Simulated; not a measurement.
# The unreconstructed (001) (indexed on the two-atom tetragonal cell) surface of TiAl (top plane Ti)

Method: PBE (plane waves to 420 eV, PAW).

Model: 20-atom slab, 7.9 Å thick at the start (thin: gaps and levels are the slab's own), 5x5x1 mesh, Fermi-Dirac 0.1 eV, dipole correction, 8 atoms held, the rest relaxed; start symmetry kept, larger cells not searched; no spin, no spin-orbit, no U.

The work function of the top face is 4.39 eV. The run started from already relaxed positions and no atom moved, so it doesn't give the energy that a freshly cut surface releases on relaxing. The cost is about 110 core-seconds (a rough figure).
